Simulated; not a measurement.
# Band gap of SiS2 (Ibam, No. 72) at several levels of theory

No measured value is used here.

```csv
level (code),value (eV),cell (Å³/atom)
LDA,?,22.82
PBE,3.09 (indirect),32.82
PBEsol-D3(BJ),2.40 (indirect),22.05
r²SCAN+rVV10,3.09 (indirect),24.33
B3LYP (VWN-RPA form),4.24 (indirect),24.87
CAM-B3LYP,6.89 (indirect),24.87
Hartree–Fock,10.44 (indirect),24.87
G0W0@PBEsol,?,24.57
```

**Question.** Fill in the missing entries.

**Answer.** 
- LDA, value (eV): 2.46 (indirect)
- G0W0@PBEsol, value (eV): 4.63 (indirect)

Computed values are for a static lattice.  PBE: the cell is over a tenth larger than the published one: the level's own overestimate first of all, though another phase or state, or a fault of the published cell, is possible. G0W0@PBEsol: the correction to the complete basis was taken at k points off the band edges. Values are at the level's own equilibrium cell; B3LYP (VWN-RPA form) at a fixed cell, not relaxed at this level and not confirmed as the measured one; CAM-B3LYP at a fixed cell, not relaxed at this level and not confirmed as the measured one; Hartree–Fock at a fixed cell, not relaxed at this level and not confirmed as the measured one; G0W0@PBEsol at the measured cell. Cutoffs and k meshes differ between the levels. The program's density-functional and Hartree–Fock values are scalar-relativistic unless marked +SOC, with PAW data made under PBE.
